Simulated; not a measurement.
How far PBE and PBEsol part for MgO, holes 2.0×10^22 cm⁻³

Consider MgO in the rock salt structure (space group Fm-3m, No. 225; a = 4.254 Å).

(Cell as relaxed with PBE.)

Levels (PAW): PBE (420 eV, no spin-orbit coupling); PBEsol (420 eV, no spin-orbit coupling).

Each level relaxes its own structure.

```csv
base,PBE,PBEsol
volume per atom,9.62 Å³,9.35 Å³
lattice parameter a,4.254 Å,4.214 Å
band gap,4.46 eV,4.62 eV
```

It is then changed as follows: hole doping at 2.0×10^22 cm⁻³ (0.385 per cell in PBE, 0.374 in PBEsol's smaller cell), with a uniform compensating background at fixed cell and a 300 K Fermi–Dirac width.

| quantity | PBE | PBEsol |
|---|---|---|
| Fermi level relative to the doped band's edge (positive inside the band; to 0.05 eV) | +0.40 eV | ___ |
| gap between the host's bands | 5.19 eV | ___ |
| shift of the gap caused by the change | +0.73 eV | ___ |
| gap character | direct at Γ | ___ |

Problem. Predict the PBEsol column.

Solution. 
- Fermi level relative to the doped band's edge (positive inside the band; to 0.05 eV), PBEsol: +0.40 eV
- gap between the host's bands, PBEsol: 5.31 eV
- shift of the gap caused by the change, PBEsol: +0.69 eV
- gap character, PBEsol: direct at Γ

PBE's gap between the host's bands lies 0.12 eV below PBEsol's; PBE's shift of the gap caused by the change lies 0.04 eV above PBEsol's; the two agree on the Fermi level from band edge and gap character. Neither level is exact; PBEsol is the comparison here, not a measurement.

Carriers are added with a uniform compensating background; total energy and stress of such cells depend on the potential's zero and are not compared. All runs are without spin polarisation, though holes this dense in O 2p bands may favour a magnetic state. No symmetry-breaking start was tried either, so stability is untested.
